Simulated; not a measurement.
Cost and result by functional for the adsorption energy of N on the 1x1 (111) surface of fcc Ag, one in a 2x2 cell, started at the site 'hollow Ag-Ag-Ag over Ag at depth 4.7 Å', in the program (plane waves, PAW). Single points on the PBE structure, on one kind of machine; costs are rough ratios of the slab run's core time (references not counted) to the cheapest single point. r2SCAN's cost holds its higher cutoff (500 against 420 eV). Differences are taken against r2SCAN for comparison alone: no measured value is at hand, so the table doesn't rank accuracy.

Slab: 17 atoms, 7.1 Å thick at the start under the adsorbate (thin: gaps and levels are the slab's own); k 6x6x1, smearing 0.1 eV, dipole-corrected; 8 atoms held, the rest relaxed; start symmetry kept, larger cells not searched; spin-polarised, no spin-orbit, no U, no dispersion correction. The starting moment vanished. At the end it is bonded to 3 Ag. In PBE it is, or lies within 0.03 eV of, the lowest of the starts that converged. These notes are the PBE run's. r2SCAN: The program's check for a lower electronic state was not made. Adsorption energies are against ½ N2(g). A negative adsorption energy means that the adsorbate is more stable on the surface than in its reference.

```csv
functional,relative cost,adsorption energy (eV),less r2SCAN (eV)
RPBE,1,3.30,0.28
r2SCAN,4,3.01,0.00
PBE (the relaxed run's value),–,3.03,0.02
```

The values span 0.28 eV, while the single points' costs differ by a factor of roughly 4. Differences are of unrounded values.

The program is a quantum-chemistry and plane-wave code.
